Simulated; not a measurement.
Take MgSe in the rock salt structure (space group Fm-3m, No. 225; a = 5.450 Å) as the base. Axes: x, y, z lie along the cube axes.

It is then changed as follows: uniaxial strain ε_yy = −5.68 %, all other strain components held at zero; the atoms relax in the strained cell.

Levels (PAW): PBEsol (420 eV, without spin-orbit coupling); r2SCAN (500 eV, without spin-orbit coupling); HSE06 (420 eV, without spin-orbit coupling).

One geometry, relaxed with PBEsol, under each level:

```tsv
level	band gap	lowest conduction level above the VBM at special points	electron mass	pressure
PBEsol	1.61 eV	M 1.61 eV; X 1.90 eV; S₀ 2.57 eV; S 2.57 eV	0.43 mₑ along k, 0.26 mₑ across (at M)	4.82 GPa
r2SCAN	…	…	…	…
HSE06	2.51 eV	M 2.51 eV; X 2.82 eV; S₀ 3.50 eV; Γ 3.95 eV	–	–
```

Give the withheld r2SCAN results.


- r2SCAN, band gap: 2.33 eV
- r2SCAN, lowest conduction level above the VBM at special points: M 2.33 eV; X 2.64 eV; S₀ 3.28 eV; S 3.28 eV
- r2SCAN, electron mass: 0.43 mₑ along k, 0.27 mₑ across (at M)
- r2SCAN, pressure: 5.99 GPa

Single points use the geometry relaxed with PBEsol. Their cutoffs differ, which shifts pressures a little. HSE06 gaps are upper bounds (no full band path). Masses are band curvatures over ±0.01 Å⁻¹ around the edge. Along k means along the line from Γ to the band edge. No phonon test of stability was made. Labels are those of the standard path for the cell's own space group.
